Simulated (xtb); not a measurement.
xtb 6.7.1, GFN1-xTB: Ba(hfac)2(NH3)2, 37 atoms. The geometry is a generated start, not checked to be a minimum at this level.

```yaml
run_flags: --grad
method: GFN1-xTB
"--acc": 1 (default)
"--etemp (K)": 300 (default)
basis_functions: 138
valence_electrons: 168
```

One run each on 1 thread. Values of broydamp tried: 0.02, 0.05, 0.1, 0.2, 0.4 (default), 0.6, 0.8, 1.

Question: How does the count of SCC iterations change with broydamp, and where is it least?

Answer: Fewest SCC iterations, within one of each other: 0.4 (default) with 11, 0.6 with 12. The count rises to 23 at 0.02. All converge to one solution.

```csv
broydamp,SCC iterations,end
0.02,23,same solution
0.05,19,same solution
0.1,18,same solution
0.2,13,same solution
0.4 (default),11,same solution
0.6,12,same solution
0.8,15,same solution
1,19,same solution
```
